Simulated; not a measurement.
Base system: BN in the h-BN type structure (space group P6_3/mmc, No. 194; a = 2.4998 Å, c = 6.4129 Å; layered, stacked along the Cartesian z axis).

Modification: a hydrostatic pressure of 30 GPa.

Levels (PAW, earlier PAW set): PBEsol-D3(BJ) (420 eV, no spin-orbit coupling); r2SCAN (500 eV, scalar-relativistic without spin-orbit coupling).

The geometry is relaxed with PBEsol-D3(BJ).

| Quantity | Result |
|---|---|
| PBEsol-D3(BJ) smallest direct gap | 4.34 eV |
| PBEsol-D3(BJ) band gap | 3.65 eV |
| PBEsol-D3(BJ) width of the top valence band | 3.78 eV |

With r2SCAN at the same geometry, the smallest direct gap goes up by 0.78 eV to 5.12 eV; the band gap rises by 0.78 eV (3.65 eV → 4.43 eV); the width of the top valence band goes up by 0.077 eV (3.78 eV → 3.85 eV).

Single points use the geometry relaxed with PBEsol-D3(BJ). Their cutoffs differ, which shifts pressures a little. From pressure 30 GPa on, the axis ratios lie over 15 % from the base's, so the cell there is far from its starting form. Load acts through the strain it causes; cell and atoms are relaxed under it. No phonon test of stability was made. No other phases were tried under pressure.
